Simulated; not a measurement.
**WS2: two layers a cell, second turned by 180° and shifted by a/√3 one way, start P6_3/mmc**

The parent structure is WS₂ in the 2H-MoS2 type structure (space group P6_3/mmc, No. 194; a = 3.1700 Å, c = 12.4918 Å; layered, stacked along the Cartesian z axis).

One thing is altered: the layers are restacked (two layers a cell, second turned by 180° and shifted by a/√3 one way, start P6_3/mmc; a/√3 is a third of the long diagonal of a hexagonal layer's cell, and shifts in brackets are in units of the in-plane vectors) and relaxed.

The values are results of r2SCAN+rVV10 (plane waves to 500 eV, PAW, no spin-orbit coupling), not measurements. k-mesh 12×12×3 (Γ-centred); smearing 0.05 eV (Fermi–Dirac).

Volume per atom: 19.72 Å³ (base 18.12 Å³)
Density: 6.96 g/cm³ (base 7.58 g/cm³)
Lattice parameter a: 3.168 Å (base 3.170 Å)
c/a ratio: 4.296 (base 3.941)
Shortest interatomic distance: 2.406 Å (base 2.407 Å)
Energy relative to the base (σ→0): +24 meV/atom
Band gap: 1.48 eV (base 1.13 eV)
Width of the top valence band: 1.66 eV (base 1.91 eV)

Final structure:

```
CELL_PARAMETERS angstrom
      3.16831     0.00000     0.00000
     -1.58415     2.74384     0.00000
      0.00000     0.00000    13.61118
ATOMIC_POSITIONS crystal
  S  0.00000 0.00000 0.13516
  W  0.33333 0.66667 0.25000
  S  0.00000 0.00000 0.36484
  S  0.00000 0.00000 0.63516
  W  0.66667 0.33333 0.75000
  S  0.00000 0.00000 0.86484
```

With W present, leaving out spin-orbit coupling can change the band edges. Gaps are read on the SCF mesh and a high-symmetry path. In the restacked cell, S atoms face S atoms directly across the gap between layers. Symmetry holds the layers there in the relaxation, so it does not show whether this stacking is a minimum against sliding. No phonon test of stability was made.

The program is an electronic-structure code.
